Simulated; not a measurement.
Consider a 16-atom cell of Be(S,Se) started in the zinc blende structure, site fractions S 0.750, Se 0.250, short-range order -0.11 among the nearest mixed sites (0 is random, a negative value favours unlike neighbours), space group Amm2 at the end, an ordered arrangement that its symmetry holds. Its start:

```xyz
16
Lattice="-0.0003 4.9507 4.9506 4.9507 -0.0003 4.9506 4.9504 4.9504 0.0000" Properties=species:S:1:pos:R:3 pbc="T T T"
Be     0.0000     0.0000     0.0614
Be     2.4752     2.4752     0.0100
Be     2.4500    -0.0254     2.4404
Be     4.9758     2.5004     2.4404
Be    -0.0254     2.4500     2.4404
Be     2.5004     4.9758     2.4404
Be     2.4752     2.4752     5.0121
Be     4.9504     4.9504     4.9607
S      1.2509     1.2509     1.2386
S      3.6995     3.6995     1.2386
Se     3.7129     1.2375     3.6989
S      6.1881     3.7127     3.7235
Se     1.2375     3.7129     3.6989
S      3.7127     6.1881     3.7235
S      3.7261     3.7261     6.1892
S      6.1747     6.1747     6.1892
```

The mixing enthalpy is taken against the end members in the zinc blende type, relaxed in the same cell and mesh.

Computed with PBE (plane waves to 420 eV, PAW). Scalar-relativistic, without spin–orbit coupling; PBE gaps are too small against experiment. Its k-point mesh 4×4×4, Fermi–Dirac width 0.01 eV.

```json
[
 {"end member": "BeS", "weight": "0.750", "volume per atom (Å³)": "14.47", "PBE gap (eV)": "3.14"},
 {"end member": "BeSe", "weight": "0.250", "volume per atom (Å³)": "17.37", "PBE gap (eV)": "2.68"}
]
```

Predict the alloy's volume, bond lengths, mixing enthalpy and gap.

volume per atom: 15.19 Å³
Be–S bonds (within 1.22 times the sum of covalent radii): 2.127 Å on average, from 2.103 to 2.150 (24)
Be–Se bonds (within 1.22 times the sum of covalent radii): 2.200 Å on average, from 2.190 to 2.209 (8)
mixing enthalpy per site of the mixed sublattice: 27 meV
departure of the mean lattice parameter from Vegard's line: under 0.15 %, inside the noise of the relaxations
PBE gap over the mesh and listed points off it: 2.62 eV
